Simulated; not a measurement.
Step 2 of the relaxation of Re on the W site in bcc W, charge 0: positions (Å) and forces (eV/Å). Computed with PBE, PAW (plane waves to 420 eV). 4×4×4 shifted k-points, no spin polarisation. The relaxation began from host sites. No random moves were made, so the site's symmetry is held.

```
54
Lattice="9.5529 0.0000 0.0000 0.0000 9.5529 0.0000 0.0000 0.0000 9.5529" Properties=species:S:1:pos:R:3:forces:R:3 pbc="T T T"
Re     0.0000     0.0000     0.0000    0.0000    0.0000    0.0000
W      1.5842     1.5842     1.5842    0.1162    0.1162    0.1162
W      0.0000     0.0000     3.1671    0.0000    0.0000    0.2506
W      1.5907     1.5907     4.7764    0.0130    0.0130    0.0000
W      0.0000     0.0000     6.3857    0.0000    0.0000   -0.2506
W      1.5842     1.5842     7.9687    0.1162    0.1162   -0.1162
W      0.0000     3.1671     0.0000    0.0000    0.2506    0.0000
W      1.5907     4.7764     1.5907    0.0130    0.0000    0.0130
W      0.0000     3.1752     3.1752    0.0000    0.1314    0.1314
W      1.5901     4.7764     4.7764    0.0189    0.0000    0.0000
W      0.0000     3.1752     6.3777    0.0000    0.1314   -0.1314
W      1.5907     4.7764     7.9622    0.0130    0.0000   -0.0130
W      0.0000     6.3857     0.0000    0.0000   -0.2506    0.0000
W      1.5842     7.9687     1.5842    0.1162   -0.1162    0.1162
W      0.0000     6.3777     3.1752    0.0000   -0.1314    0.1314
W      1.5907     7.9622     4.7764    0.0130   -0.0130    0.0000
W      0.0000     6.3777     6.3777    0.0000   -0.1314   -0.1314
W      1.5842     7.9687     7.9687    0.1162   -0.1162   -0.1162
W      3.1671     0.0000     0.0000    0.2506    0.0000    0.0000
W      4.7764     1.5907     1.5907    0.0000    0.0130    0.0130
W      3.1752     0.0000     3.1752    0.1314    0.0000    0.1314
W      4.7764     1.5901     4.7764    0.0000    0.0189    0.0000
W      3.1752     0.0000     6.3777    0.1314    0.0000   -0.1314
W      4.7764     1.5907     7.9622    0.0000    0.0130   -0.0130
W      3.1752     3.1752     0.0000    0.1314    0.1314    0.0000
W      4.7764     4.7764     1.5901    0.0000    0.0000    0.0189
W      3.1850     3.1850     3.1850   -0.0154   -0.0154   -0.0154
W      4.7764     4.7764     4.7764    0.0000    0.0000    0.0000
W      3.1850     3.1850     6.3679   -0.0154   -0.0154    0.0154
W      4.7764     4.7764     7.9628    0.0000    0.0000   -0.0189
W      3.1752     6.3777     0.0000    0.1314   -0.1314    0.0000
W      4.7764     7.9622     1.5907    0.0000   -0.0130    0.0130
W      3.1850     6.3679     3.1850   -0.0154    0.0154   -0.0154
W      4.7764     7.9628     4.7764    0.0000   -0.0189    0.0000
W      3.1850     6.3679     6.3679   -0.0154    0.0154    0.0154
W      4.7764     7.9622     7.9622    0.0000   -0.0130   -0.0130
W      6.3857     0.0000     0.0000   -0.2506    0.0000    0.0000
W      7.9687     1.5842     1.5842   -0.1162    0.1162    0.1162
W      6.3777     0.0000     3.1752   -0.1314    0.0000    0.1314
W      7.9622     1.5907     4.7764   -0.0130    0.0130    0.0000
W      6.3777     0.0000     6.3777   -0.1314    0.0000   -0.1314
W      7.9687     1.5842     7.9687   -0.1162    0.1162   -0.1162
W      6.3777     3.1752     0.0000   -0.1314    0.1314    0.0000
W      7.9622     4.7764     1.5907   -0.0130    0.0000    0.0130
W      6.3679     3.1850     3.1850    0.0154   -0.0154   -0.0154
W      7.9628     4.7764     4.7764   -0.0189    0.0000    0.0000
W      6.3679     3.1850     6.3679    0.0154   -0.0154    0.0154
W      7.9622     4.7764     7.9622   -0.0130    0.0000   -0.0130
W      6.3777     6.3777     0.0000   -0.1314   -0.1314    0.0000
W      7.9687     7.9687     1.5842   -0.1162   -0.1162    0.1162
W      6.3679     6.3679     3.1850    0.0154    0.0154   -0.0154
W      7.9622     7.9622     4.7764   -0.0130   -0.0130    0.0000
W      6.3679     6.3679     6.3679    0.0154    0.0154    0.0154
W      7.9687     7.9687     7.9687   -0.1162   -0.1162   -0.1162
```

The cell's energy here lies 0.029 eV above the relaxed end, reached after 3 steps.
